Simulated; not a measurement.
Consider the energy of the reaction as written. Reaction: 4 cell B + 1/2 H2 (gas) → cell A. Negative: the products are lower in energy.

Cell A: a slab of TiC (rock salt, Fm-3m) cut along (100), 41 atoms, square cell of 6.13 Å (37.5 Å²), symmetry P4mm within 0.02 Å, 9.9 Å thick under 16 Å of vacuum, in-plane vectors held at the crystal's; planes from bottom to top: Ti4C4 × 5 | H, its two faces unlike (dipole correction applied); added, foreign or displaced atoms, above the top plane: H bound to 1 C at 1.12 Å; spin state with PBE: no moments, k-point mesh 4×4×1.
```
CELL_PARAMETERS angstrom
      6.12769     0.00000     0.00000
      0.00000     6.12769     0.00000
      0.00000     0.00000    25.73659
ATOMIC_POSITIONS crystal
  Ti 0.00004 0.00004 0.31404
  Ti 0.00004 0.49996 0.31404
  C  0.25000 0.25000 0.30948
  C  0.25000 0.75000 0.30953
  Ti 0.49996 0.00004 0.31404
  Ti 0.49996 0.49996 0.31404
  C  0.75000 0.25000 0.30953
  C  0.75000 0.75000 0.30939
  C  0.99998 0.99998 0.39486
  Ti 0.25000 0.25000 0.39579
  C  0.99998 0.50002 0.39486
  Ti 0.25000 0.75000 0.39572
  C  0.50002 0.99998 0.39486
  Ti 0.75000 0.25000 0.39572
  C  0.50002 0.50002 0.39486
  Ti 0.75000 0.75000 0.39566
  Ti 0.00029 0.00029 0.47898
  Ti 0.00029 0.49971 0.47898
  C  0.25000 0.25000 0.47947
  C  0.25000 0.75000 0.47905
  Ti 0.49971 0.00029 0.47898
  Ti 0.49971 0.49971 0.47898
  C  0.75000 0.25000 0.47905
  C  0.75000 0.75000 0.47920
  C  0.00033 0.00033 0.56383
  Ti 0.25000 0.25000 0.56248
  C  0.00033 0.49967 0.56383
  Ti 0.25000 0.75000 0.56218
  C  0.49967 0.00033 0.56383
  Ti 0.75000 0.25000 0.56218
  C  0.49967 0.49967 0.56383
  Ti 0.75000 0.75000 0.56136
  Ti 0.99603 0.99603 0.64355
  Ti 0.99603 0.50397 0.64355
  C  0.25000 0.25000 0.65069
  C  0.25000 0.75000 0.64833
  Ti 0.50397 0.99603 0.64355
  Ti 0.50397 0.50397 0.64355
  C  0.75000 0.25000 0.64833
  C  0.75000 0.75000 0.64851
  H  0.25000 0.25000 0.69440
```

Cell B: a slab of TiC (rock salt, Fm-3m) cut along (100), 10 atoms, square cell of 3.06 Å (9.4 Å²), symmetry P4/mmm within 0.02 Å, 8.7 Å thick under 16 Å of vacuum, in-plane vectors held at the crystal's; planes from bottom to top: TiC × 5; all atoms within 0.5 Å of the crystal's sites, in a cell too small to show a reconstruction; spin state with PBE: run without spin, k-point mesh 10×10×1.
```
CELL_PARAMETERS angstrom
      3.06385     0.00000     0.00000
      0.00000     3.06385     0.00000
      0.00000     0.00000    24.66587
ATOMIC_POSITIONS crystal
  Ti 0.00000 0.00000 0.32744
  C  0.50000 0.50000 0.32280
  C  0.00000 0.00000 0.41179
  Ti 0.50000 0.50000 0.41293
  Ti 0.00000 0.00000 0.50000
  C  0.50000 0.50000 0.50000
  C  0.00000 0.00000 0.58821
  Ti 0.50000 0.50000 0.58707
  Ti 0.00000 0.00000 0.67256
  C  0.50000 0.50000 0.67720
```

Reference: an isolated H2 molecule (singlet) in a box of 11 × 11 × 13 Å.

Computed with an electronic-structure code (plane waves, PAW), the program's default PAW set, cutoff 420 eV, 500 eV for r2SCAN. The structures are at rest with PBE, within the held lattices; other levels are single points on them. Neutral cells; Fermi-Dirac smearing of at most 0.05 eV in the solids, energies taken to zero width. The lattices are those relaxed with PBE, so at other levels the solids can be strained, which adds to the spread. Larger cells are relaxed from a start prepared with the learned potential CHGNet, on a coarser mesh till forces fall under 0.03 eV/Å, which some starts already meet. A dispersion term (D3(BJ), or D4 for r2SCAN) was computed beside these levels and is taken off wherever the name lacks it. No zero-point or thermal terms. The structures are the rest points that the relaxations reached, not proven lowest. Values are for these cell sizes. The cells' k-point meshes differ in density, so the last digit is unsettled. Cell A has symmetry P4mm within 0.02 Å and got no random move, so less symmetric positions, which may lie lower, weren't tried.

Question: What is the computed value (PBE)?

Answer: -0.52 eV, for 4 cell B + 1/2 H2 (gas) → cell A.

Question: What do the other levels give, and how wide is the spread?

Answer: 
```
Functional  value (eV)  less PBE
----------  ----------  --------
r2SCAN           -0.57     -0.05
```

The levels shown span only 0.05 eV, too little to tell them apart.

The program is a code for electronic structure.
